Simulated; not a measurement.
ZnS under load (space group P6_3mc), PBEsol with spin-orbit coupling, rigid bands run with an electronic-structure code. Condition of this run: biaxial stress xx = yy = -2 GPa (compression positive) (the target of the relaxation). Band gap 2.10 eV, N_c = 1.86e18 cm⁻³ and N_v = 4.13e19 cm⁻³ at 300 K, conductivity masses along z (a = (3.83, 0.00, 0.00) Å; b = (-1.92, 3.32, 0.00) Å; c = (0.00, 0.00, 6.16) Å) of 0.170 mₑ (electrons) and 0.987 mₑ (holes). Take k_BT = 0.02585 eV.

Question: Find the intrinsic carrier density and the intrinsic Fermi level.

Answer: n_i = √(N_c N_v) exp(−E_g/2k_BT) = 8.76e18 × exp(−40.62) = 2.0e1 cm⁻³. The level lies (k_BT/2) ln(N_v/N_c) = 40 meV from mid-gap (positive towards the conduction band). Each 0.1 eV added to the gap lowers n_i by a factor of 6.9.

Question: What thermal injection velocity √(2k_BT/πm) limits a ballistic channel along the direction named?

Answer: 1.30e7 cm/s for electrons and 5.42e6 cm/s for holes, a ratio of √(m_h/m_e) = 2.41, for dilute carriers.

Question: A film of it is 3 nm thick, with its normal along the direction named. Estimate the confinement energies in an infinite well.

Answer: ħ²π²/(2m t²) = 0.376 eV·nm²/(m/mₑ × t²) gives 246 meV for electrons and 42.3 meV for holes, so the gap would widen to about 2.39 eV. Finite barriers and nonparabolic bands lower this, and with several valleys or bands the heaviest mass along the normal sets the lowest level, not this average.

Rigid bands with the computed gap, which PBEsol puts far too low for ZnS, so the real intrinsic density is many orders of magnitude smaller; masses take one relaxation time for all states.
